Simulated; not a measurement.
**PbTe under a change: Te interstitial (started 2.57 Å from the nearest host atom), symmetric start**

Start from a 16-atom supercell of PbTe in the rock salt structure (space group Fm-3m, No. 225; a = 6.569 Å) at its relaxed geometry.

Now apply this change: one Te atom is added in an open site, starting 2.57 Å from the nearest host atom, atoms relaxed at fixed cell.

Computed with Kohn–Sham DFT with the PBE functional, run with PAW and 420 eV plane waves, scalar-relativistic without spin-orbit coupling, earlier PAW set. Settings: 3×3×3 k-points, 0.01 eV Fermi–Dirac smearing.

| quantity | base | changed | shift |
|---|---|---|---|
| final site of the added atom | – | 4 Te at 2.92–3.67 Å and 4 Pb at 2.94–3.58 Å | – |

Final structure:

```
CELL_PARAMETERS angstrom
      0.00000     6.56940     6.56940
      6.56940     0.00000     6.56940
      6.56940     6.56940     0.00000
ATOMIC_POSITIONS crystal
  Te 0.01170 0.01170 0.92735
  Te 0.01170 0.01170 0.54926
  Te 0.99554 0.51568 0.99439
  Te 0.00048 0.49453 0.50250
  Te 0.51568 0.99554 0.99439
  Te 0.49453 0.00048 0.50250
  Te 0.51645 0.51645 0.97405
  Te 0.51645 0.51645 0.49305
  Pb 0.25123 0.25123 0.25152
  Pb 0.25123 0.25123 0.74603
  Pb 0.27814 0.67575 0.27305
  Pb 0.26230 0.71857 0.75957
  Pb 0.67575 0.27814 0.27305
  Pb 0.71857 0.26230 0.75957
  Pb 0.76891 0.76891 0.22386
  Pb 0.76891 0.76891 0.73832
  Te 0.04577 0.04577 0.20423
```

In so small a cell the defect repeats every few ångströms: this is an ordered compound, not a dilute defect. The defect started on the symmetric site and kept its symmetry, so it may sit on a saddle. Seeded moments were not kept for Te interstitial (started 2.57 Å from the nearest host atom). The defect cell is spin-polarised and ends with 0.0 μB.
